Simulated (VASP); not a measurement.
**Mg2Si: transverse stress against strain**

Mg2Si (antifluorite, Fm-3m, 21.438 Å³/atom and stress up to 0.01 GPa in the relaxed cell, cube axes along x, y and z) under a strain ε along a cube axis (axis z), the other axes held. PBE in VASP (plane waves, PAW), 480 eV, 8×8×8 Γ-centred mesh, Gaussian smearing 0.05 eV; ions are relaxed, or left where forces stay under 0.02 eV/Å, within the symmetry of each cell. Stress is positive for a compressed cell.

Here s stands for strain and y for stress xx.

```
strain (%)  stress xx (GPa)
----------  ---------------
-3.00                     ?
-1.50                  0.37
-1.00                  0.24
-0.50                  0.11
0.00                  -0.01
0.50                  -0.12
1.00                  -0.23
1.50                  -0.34
```

Fit y of the 7 rows that show it with a straight line. Means: s 0, y 0.003. About the means, the sum of products is -1.6500 and the sum of squares of s is 7.0000; the slope is their ratio. Least squares gives y = 0.003 - 0.2357·s. Residuals (row less fit): 0.013, 0.001, -0.011, -0.013, -0.005, 0.003, 0.011; standard error 0.011 (degrees of freedom: 5). The slope gives the elastic constant C12 = 23.6 ± 0.4 GPa (± standard error of the fit, which holds the terms cut off).

Question: Predict the withheld y at s = -3.00 from the fit, and compare with the calculation.

Answer: y = 0.003 - 0.2357 × (-3.0) = 0.710 GPa. The calculation gives 0.80 GPa, 0.090 GPa above the prediction (7.9 % of the range of y in the table). The row lies outside the fitted rows, so this is an extrapolation. From the scatter of the fitted rows alone, a prediction at this place has a standard error of 0.017 GPa, so the miss is 5.3 times that.

A polynomial of degree 2 through the 12 other runs of the series gives 0.80 there, so most of the miss is curvature that the fit leaves out. This level leaves no gap over 0.05 eV at strain -3.00 %. Rows are the converged runs of the series near zero and its far end, less any whose ions stayed unrelaxed beside relaxed ones; series whose fitted rows scatter by over a few per cent of the range, as at a crossing or softening among them, aren't shown in this form. Most that stay on the fit to the last digits aren't either.
